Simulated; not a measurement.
Starting structure for a constructed model of the (0001) surface of 4H silicon carbide, Si-terminated, (√3x√3)R30° Si adatom at H3 (bottom of the slab: 3 H on 3 bottom sites).

```yaml
crystal:
  lattice:
    - [4.64113, 2.67956, 0.00000]
    - [-4.64113, 2.67956, 0.00000]
    - [0.00000, 0.00000, 27.00000]
  atoms:
    - { symbol: C, position: [0.00000, 0.00000, 0.34110] }
    - { symbol: C, position: [0.33333, 0.66667, 0.34110] }
    - { symbol: C, position: [0.66667, 0.33333, 0.34110] }
    - { symbol: Si, position: [0.00000, 0.33333, 0.36458] }
    - { symbol: Si, position: [0.33333, 0.00000, 0.36458] }
    - { symbol: Si, position: [0.66667, 0.66667, 0.36458] }
    - { symbol: C, position: [0.00000, 0.33333, 0.43513] }
    - { symbol: C, position: [0.33333, 0.00000, 0.43513] }
    - { symbol: C, position: [0.66667, 0.66667, 0.43513] }
    - { symbol: Si, position: [0.00000, 0.00000, 0.45835] }
    - { symbol: Si, position: [0.33333, 0.66667, 0.45835] }
    - { symbol: Si, position: [0.66667, 0.33333, 0.45835] }
    - { symbol: C, position: [0.00000, 0.00000, 0.52867] }
    - { symbol: C, position: [0.33333, 0.66667, 0.52867] }
    - { symbol: C, position: [0.66667, 0.33333, 0.52867] }
    - { symbol: Si, position: [0.00000, 0.66667, 0.55216] }
    - { symbol: Si, position: [0.33333, 0.33333, 0.55216] }
    - { symbol: Si, position: [0.66667, 0.00000, 0.55216] }
    - { symbol: C, position: [0.00000, 0.66667, 0.62270] }
    - { symbol: C, position: [0.33333, 0.33333, 0.62270] }
    - { symbol: C, position: [0.66667, 0.00000, 0.62270] }
    - { symbol: Si, position: [0.00000, 0.00000, 0.64593] }
    - { symbol: Si, position: [0.33333, 0.66667, 0.64593] }
    - { symbol: Si, position: [0.66667, 0.33333, 0.64593] }
    - { symbol: H, position: [0.00000, 0.00000, 0.29924] }
    - { symbol: H, position: [0.33333, 0.66667, 0.29924] }
    - { symbol: H, position: [0.66667, 0.33333, 0.29924] }
    - { symbol: Si, position: [0.00000, 0.33333, 0.70076] }
```

These are PBE (plane waves to 420 eV, PAW) values and carry that method's errors.

Set-up: 28 atoms, 10.8 Å thick at the start with caps and adatoms (thin: gaps and levels are the slab's own); mesh 6x6x1; 0.025 eV smearing; dipole correction on; 6 atoms held, the rest relaxed; symmetry of the start imposed; spin-polarised, no spin-orbit, no U. Held atoms (counted from 1): 1, 2, 3, 4, 5, 6.

Problem. Which atoms move most when this structure relaxes, how far, and what energy is gained?

Solution. the energy falls by 0.68 eV. In PBE it lies 0.17 eV a 1x1 cell over the lowest computed structure of the same composition ((√3x√3)R30° Si adatom at T4). Moves over a fifth of the largest (Å, atoms counted from 1):

```csv
atom,Δx,Δy,Δz
Si28,0.00,0.00,0.34
Si22,-0.05,0.03,0.03
Si23,0.00,-0.06,0.03
Si24,0.05,0.03,0.03
```

Path of the relaxation:

| step | E − E_final (eV) |
|---|---|
| 1 | 0.684 |
| 2 | 0.093 |
| 3 | 0.005 |
| 4 | 0.001 |
| 5 | 0.000 |
| 6 | 0.000 |
